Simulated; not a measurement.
A structure of rutile VO2 (0 0 1) on rutile TiO2 (0 0 1) (film strained to the substrate, started from cuts of the bulks and a machine-learned relaxation; slabs Ti10O20 and V8O16, both stoichiometric) off equilibrium:

```yaml
crystal:
  lattice:
    - [4.64350, 0.00000, 0.07298]
    - [0.00000, 4.64350, -0.01619]
    - [-0.70425, 0.26123, 26.61339]
  atoms:
    - { symbol: Ti, position: [0.98750, 0.12238, 0.08606] }
    - { symbol: Ti, position: [0.47918, 0.62982, 0.03020] }
    - { symbol: O, position: [0.28061, 0.83400, 0.08737] }
    - { symbol: O, position: [0.77648, 0.94567, 0.03146] }
    - { symbol: O, position: [0.16683, 0.33536, 0.03003] }
    - { symbol: O, position: [0.67297, 0.44177, 0.08689] }
    - { symbol: Ti, position: [0.99776, 0.12225, 0.19799] }
    - { symbol: Ti, position: [0.48987, 0.62596, 0.14231] }
    - { symbol: O, position: [0.28808, 0.82953, 0.19919] }
    - { symbol: O, position: [0.78462, 0.93912, 0.14314] }
    - { symbol: O, position: [0.17762, 0.33227, 0.14319] }
    - { symbol: O, position: [0.68045, 0.43740, 0.19903] }
    - { symbol: Ti, position: [0.99637, 0.11922, 0.30982] }
    - { symbol: Ti, position: [0.49417, 0.62258, 0.25430] }
    - { symbol: O, position: [0.28991, 0.82920, 0.31077] }
    - { symbol: O, position: [0.78870, 0.93652, 0.25497] }
    - { symbol: O, position: [0.18212, 0.32929, 0.25506] }
    - { symbol: O, position: [0.68269, 0.43713, 0.31126] }
    - { symbol: Ti, position: [0.99016, 0.14139, 0.42131] }
    - { symbol: Ti, position: [0.49584, 0.62916, 0.36613] }
    - { symbol: O, position: [0.28870, 0.83217, 0.42219] }
    - { symbol: O, position: [0.78933, 0.93876, 0.36689] }
    - { symbol: O, position: [0.18259, 0.33098, 0.36673] }
    - { symbol: O, position: [0.68276, 0.43914, 0.42293] }
    - { symbol: Ti, position: [0.98774, 0.15111, 0.53294] }
    - { symbol: Ti, position: [0.48862, 0.65425, 0.47757] }
    - { symbol: O, position: [0.29249, 0.83084, 0.53470] }
    - { symbol: O, position: [0.79033, 0.93902, 0.47846] }
    - { symbol: O, position: [0.18364, 0.33209, 0.47830] }
    - { symbol: O, position: [0.68246, 0.43994, 0.53401] }
    - { symbol: V, position: [0.97367, 0.13491, 0.64332] }
    - { symbol: V, position: [0.48713, 0.63359, 0.58898] }
    - { symbol: O, position: [0.28353, 0.83611, 0.64536] }
    - { symbol: O, position: [0.67178, 0.44855, 0.64252] }
    - { symbol: O, position: [0.78918, 0.94322, 0.58995] }
    - { symbol: O, position: [0.17909, 0.33386, 0.58957] }
    - { symbol: V, position: [0.96341, 0.16413, 0.75335] }
    - { symbol: V, position: [0.47148, 0.65051, 0.69877] }
    - { symbol: O, position: [0.27227, 0.85461, 0.75520] }
    - { symbol: O, position: [0.65699, 0.46440, 0.75229] }
    - { symbol: O, position: [0.77667, 0.95361, 0.69799] }
    - { symbol: O, position: [0.15880, 0.34101, 0.69967] }
    - { symbol: V, position: [0.96607, 0.17163, 0.86363] }
    - { symbol: V, position: [0.45337, 0.67226, 0.80901] }
    - { symbol: O, position: [0.26654, 0.86342, 0.86445] }
    - { symbol: O, position: [0.65067, 0.47755, 0.86474] }
    - { symbol: O, position: [0.77192, 0.97790, 0.80896] }
    - { symbol: O, position: [0.15654, 0.36462, 0.80887] }
    - { symbol: V, position: [0.96403, 0.14473, 0.97420] }
    - { symbol: V, position: [0.45984, 0.66257, 0.91915] }
    - { symbol: O, position: [0.27527, 0.84106, 0.97400] }
    - { symbol: O, position: [0.66525, 0.45138, 0.97571] }
    - { symbol: O, position: [0.77122, 0.96411, 0.92182] }
    - { symbol: O, position: [0.15333, 0.35241, 0.91789] }
```

Calculation: PBE (plane waves to 420 eV, PAW). No spin–orbit coupling; the runs are not spin-polarised. Its k-point mesh 6×6×1, Fermi–Dirac width 0.05 eV.

Question: What forces act on the atoms (eV/Å, in the order given), and what is the pressure?

Answer: 
| atom | Fx | Fy | Fz |
|---|---|---|---|
| Ti1 | 0.033 | 0.099 | -0.046 |
| Ti2 | -0.118 | 0.020 | 0.094 |
| O3 | 0.109 | -0.118 | -0.054 |
| O4 | 0.290 | 0.258 | -0.600 |
| O5 | -0.107 | -0.146 | -0.193 |
| O6 | -0.195 | 0.190 | -0.052 |
| Ti7 | -0.024 | 0.052 | -0.019 |
| Ti8 | -0.001 | -0.049 | 0.027 |
| O9 | 0.075 | -0.076 | -0.027 |
| O10 | 0.169 | 0.124 | -0.053 |
| O11 | -0.127 | -0.175 | -0.021 |
| O12 | -0.219 | 0.213 | 0.017 |
| Ti13 | -0.036 | 0.022 | -0.084 |
| Ti14 | 0.049 | -0.038 | -0.048 |
| O15 | 0.095 | -0.098 | -0.002 |
| O16 | 0.166 | 0.126 | 0.030 |
| O17 | -0.125 | -0.157 | 0.004 |
| O18 | -0.189 | 0.192 | -0.019 |
| Ti19 | 0.044 | 0.020 | -0.029 |
| Ti20 | 0.007 | -0.015 | -0.008 |
| O21 | 0.195 | -0.151 | 0.031 |
| O22 | 0.140 | 0.091 | -0.040 |
| O23 | -0.122 | -0.154 | 0.011 |
| O24 | -0.143 | 0.177 | -0.027 |
| Ti25 | 0.109 | -0.090 | -0.131 |
| Ti26 | -0.079 | 0.010 | 0.085 |
| O27 | 0.170 | -0.160 | 0.212 |
| O28 | 0.118 | 0.164 | -0.012 |
| O29 | -0.200 | -0.149 | 0.021 |
| O30 | -0.376 | 0.377 | 0.555 |
| V31 | 0.009 | -0.130 | 0.352 |
| V32 | -0.079 | 0.006 | 0.285 |
| O33 | -0.356 | 0.342 | -0.471 |
| O34 | 0.085 | -0.119 | 0.273 |
| O35 | -0.272 | -0.135 | 0.469 |
| O36 | 0.155 | 0.245 | 0.522 |
| V37 | -0.037 | 0.019 | 0.009 |
| V38 | 0.076 | -0.017 | 0.028 |
| O39 | -0.050 | 0.055 | -0.267 |
| O40 | 0.343 | -0.303 | 0.414 |
| O41 | -0.177 | -0.115 | 0.103 |
| O42 | 0.409 | 0.412 | -0.086 |
| V43 | 0.027 | 0.106 | -0.204 |
| V44 | 0.019 | 0.053 | 0.076 |
| O45 | 0.026 | -0.051 | 0.020 |
| O46 | 0.531 | -0.565 | 0.117 |
| O47 | -0.386 | -0.430 | 0.056 |
| O48 | -0.012 | -0.040 | 0.151 |
| V49 | -0.031 | 0.006 | -0.446 |
| V50 | -0.018 | 0.036 | -0.493 |
| O51 | -0.253 | 0.300 | -0.261 |
| O52 | 0.204 | -0.174 | -0.644 |
| O53 | -0.265 | -0.298 | -0.121 |
| O54 | 0.344 | 0.238 | 0.495 |

Pressure: -5.79 GPa.
